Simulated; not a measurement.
Starting geometry of a relaxation of a model of amorphous Hf12La4O30, as a machine-learned potential (CHGNet) left it. It is a model cell: composition and starting density were chosen by hand, and all elements were melted together.

```xyz
46
Lattice="8.5221 0.0000 0.0000 0.0000 8.5221 0.0000 0.0000 0.0000 8.5221" Properties=species:S:1:pos:R:3 pbc="T T T"
Hf     5.2983     1.8942     5.4423
Hf     1.8660     3.6231     4.6102
Hf     1.5748     0.4107     4.7548
Hf     1.3561     6.2185     6.9103
Hf     0.0608     6.3462     3.6050
Hf     6.9530     4.6685     5.9886
Hf     7.9758     1.3386     7.4192
Hf     5.7759     4.8354     2.7786
Hf     3.7201     1.5747     2.6103
Hf     3.1431     6.8580     1.6922
Hf     0.1284     4.5245     0.9707
Hf     3.8032     4.3728     7.9687
La     2.8115     1.0944     7.9038
La     7.7016     1.6850     2.5113
La     4.2808     6.9362     5.2037
La     6.1124     7.2005     0.0057
O      6.8566     2.8289     6.7001
O      5.3372     5.4848     6.8925
O      8.3623     8.3382     3.8395
O      6.5712     6.0528     4.4082
O      7.9954     5.6209     7.7485
O      3.6245     2.7669     0.9811
O      2.8011     4.8637     6.1007
O      1.1020     2.1952     5.8538
O      3.7627     3.0267     4.1102
O      0.7580     8.3485     6.8494
O      0.7166     4.3056     2.9635
O      1.7362     6.8892     4.9375
O      4.2100     0.0334     1.0546
O      4.6528     5.5113     0.9617
O      6.1922     0.3239     6.5018
O      7.2141     6.0545     1.9622
O      3.9870     5.7767     3.2614
O      6.3438     3.5101     4.3426
O      2.9483     8.2675     3.2013
O      7.3463     0.4835     0.5668
O      3.5018     0.5891     5.6560
O      6.7949     3.5948     1.5062
O      0.3167     4.9925     5.3609
O      0.4465     2.5486     0.2586
O      2.9964     7.0796     7.8321
O      1.1898     6.5547     1.8500
O      4.2057     2.7080     6.9506
O      1.9035     4.8311     8.4915
O      1.6397     1.8813     3.2940
O      5.4869     1.0759     3.5195
```

The numbers are results of PBE, scalar-relativistic without spin-orbit coupling (plane waves to 420 eV, PAW), not measurements. Sampling: one k-point at (1/4, 1/4, 1/4); Fermi-Dirac width 0.02 eV; no spin polarisation. The cell may change its volume, not its shape.

Neighbours within Hf-Hf 3.34 Å, Hf-La 3.65 Å, Hf-O 2.58 Å, La-La 3.96 Å, La-O 3.00 Å, O-O 1.58 Å count as bonded. Two cations that share two anions don't count as bonded, nor two that share one unless they lie closer than Hf-Hf 3.25 Å, Hf-La 3.55 Å, La-La 3.85 Å.

Question: What does the relaxation do?

Answer: The energy falls by 4 meV/atom in 10 steps, and the largest force component goes from 0.30 to 0.005 eV/Å. Self-consistency was reached. The volume changes by +1.4 %, to 627.8 Å³ (the energy change holds a step of up to some meV/atom where a fresh plane-wave basis is taken at the new cell). Stress components of up to 1.5 GPa stay. Mean coordination at one set of cut-offs (metal atoms count anions alone where O, N, F or Cl are present): Hf 6.42 to 6.42, La 7.75 to 7.25, O 3.60 to 3.53.

Question: Which 12 atoms move most, and how (Å, apart from the cell's own change and a common shift)?

Answer: 
| atom | dx | dy | dz |
|---|---|---|---|
| La13 | 0.06 | -0.04 | -0.02 |
| O36 | 0.04 | -0.05 | -0.01 |
| O42 | -0.04 | 0.05 | 0.00 |
| O40 | -0.05 | 0.03 | 0.01 |
| O44 | 0.02 | 0.02 | 0.05 |
| La14 | 0.00 | -0.03 | -0.05 |
| O26 | 0.04 | 0.02 | 0.03 |
| O35 | -0.05 | -0.01 | -0.02 |
| O19 | -0.01 | 0.02 | 0.04 |
| O29 | -0.01 | -0.04 | 0.03 |
| Hf11 | -0.01 | 0.04 | 0.02 |
| Hf10 | -0.03 | -0.03 | 0.00 |
